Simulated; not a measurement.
```yaml
crystal:
  lattice:
    - [4.21475, 0.00000, 0.00000]
    - [0.00000, 4.21475, 0.00000]
    - [0.00000, 0.00000, 12.63633]
  atoms:
    - { symbol: Ga, position: [0.00000, 0.00000, 0.99562] }
    - { symbol: Sb, position: [0.50000, 0.00000, 0.12258] }
    - { symbol: Ga, position: [0.50000, 0.50000, 0.24917] }
    - { symbol: Sb, position: [0.00000, 0.50000, 0.37602] }
    - { symbol: Ga, position: [0.00000, 0.00000, 0.50330] }
    - { symbol: Sb, position: [0.50000, 0.00000, 0.62882] }
    - { symbol: In, position: [0.50000, 0.50000, 0.77464] }
    - { symbol: P, position: [0.00000, 0.50000, 0.89376] }
```

These are PBE (plane waves to 420 eV, PAW) values and carry that method's errors. No spin–orbit coupling; with elements this heavy it can move edges by tenths of an eV. Its k-point mesh 7×7×3, Fermi–Dirac width 0.01 eV.

**Question.** This cell holds two materials in layers. Name them, and give its gap.

**Answer.** A (001) superlattice of 3 double layers of GaSb and 1 of InP (both in the zinc blende type), in-plane lattice that of InP; the cell holds Ga3Sb3In1P1; its two interfaces are unlike, and offsets are their mean.
* **strain of bulk GaSb held on this lattice, in plane and along the normal**: -4.09 %, then +3.34 %
* **PBE gap of the superlattice over the mesh and listed points off it**: closed, bands overlapping by 0.1 eV
